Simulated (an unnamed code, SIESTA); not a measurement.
A SIESTA input for a self-consistent single point of SnHgF6 (R-3, 8 atoms in the cell) (DFT, GGA PBEsol with spin-orbit coupling, numerical atomic orbitals DZP, PseudoDojo PBEsol fully relativistic norm-conserving potentials (rewritten from UPF to PSML)):

```
# files in the folder: Sn.psml Hg.psml F.psml (PseudoDojo PBEsol fully relativistic)
SystemName  SnHgF6
SystemLabel SnHgF6

NumberOfAtoms                8
NumberOfSpecies              3
%block ChemicalSpeciesLabel
  1 50 Sn
  2 80 Hg
  3 9 F
%endblock ChemicalSpeciesLabel
LatticeConstant              1.0 Bohr
%block LatticeVectors
     4.941454292    2.852949766    9.636588453
    -4.941454292    2.852949766    9.636588453
     0.000000000   -5.705899532    9.636588453
%endblock LatticeVectors
AtomicCoordinatesFormat      Ang
%block AtomicCoordinatesAndAtomicSpecies
     0.000000000    0.000000000    0.000000000  1
     0.000000000    0.000000000    7.649194500  2
    -0.830284636   -1.643114506    6.259386854  3
     0.830284636    1.643114506    9.039002146  3
     1.838121321    0.102509716    6.259386854  3
    -1.838121321   -0.102509716    9.039002146  3
    -1.007836685    1.540604789    6.259386854  3
     1.007836685   -1.540604789    9.039002146  3
%endblock AtomicCoordinatesAndAtomicSpecies

XC.functional                GGA
XC.authors                   PBEsol
PAO.BasisSize                DZP
PAO.EnergyShift              0.01 Ry
MeshCutoff                   300 Ry
%block kgrid.MonkhorstPack
    5   0   0  0.0
    0   5   0  0.0
    0   0   5  0.0
%endblock kgrid.MonkhorstPack
OccupationFunction           FD
ElectronicTemperature        10.0 meV
Spin                         spin-orbit
%block DM.InitSpin
  1 0.00 0.00 0.00
  2 0.00 0.00 0.00
  3 0.00 0.00 0.00
  4 0.00 0.00 0.00
  5 0.00 0.00 0.00
  6 0.00 0.00 0.00
  7 0.00 0.00 0.00
  8 0.00 0.00 0.00
%endblock DM.InitSpin

MaxSCFIterations             150
SCF.Mixer.Method             Broyden
SCF.Mixer.Weight             0.1
SCF.Mixer.History            6
SCF.DM.Tolerance             1.0E-05
Diag.ParallelOverK           true
WriteForces                  true
```

**Question.** Translate this input to the unnamed code.

**Answer.** This is the input that was run; spellings and numerical settings could be chosen otherwise.

Unnamed-code input:
```yaml
crystal:
  lattice:
    - [2.61490500, 1.50971600, 5.09946300]
    - [-2.61490500, 1.50971600, 5.09946300]
    - [0.00000000, -3.01943200, 5.09946300]
  atoms:
    - { symbol: Sn, position_ang: [0.00000000, 0.00000000, 0.00000000] }
    - { symbol: Hg, position_ang: [0.00000000, 0.00000000, 7.64919450] }
    - { symbol: F, position_ang: [-0.83028464, -1.64311451, 6.25938685] }
    - { symbol: F, position_ang: [0.83028464, 1.64311451, 9.03900215] }
    - { symbol: F, position_ang: [1.83812132, 0.10250972, 6.25938685] }
    - { symbol: F, position_ang: [-1.83812132, -0.10250972, 9.03900215] }
    - { symbol: F, position_ang: [-1.00783669, 1.54060479, 6.25938685] }
    - { symbol: F, position_ang: [1.00783669, -1.54060479, 9.03900215] }
basis:
  ecutwfc: 420.0
kpoints:
  mp_grid: { grid: [5, 5, 5] }
hamiltonian:
  xc: pbesol
  pseudopotentials: { paw: { folder: ./paw }, kind: paw_fr }
magnetization:
  noncollinear: true
  spin_orbit: true
scf:
  occupations: { method: fermi_dirac, width: 0.01 }
output:
  forces: true
  eigenvalues: true
  stress: true
```

Basis, cutoffs, solver keys and any potentials are the target program's own. This input uses DFT, PBEsol with spin-orbit coupling, plane waves, PAW files made with PBE.

The starting cell comes from a database of computed structures (which also holds hypothetical and non-ambient phases and stackings), without a prior relaxation at this level.
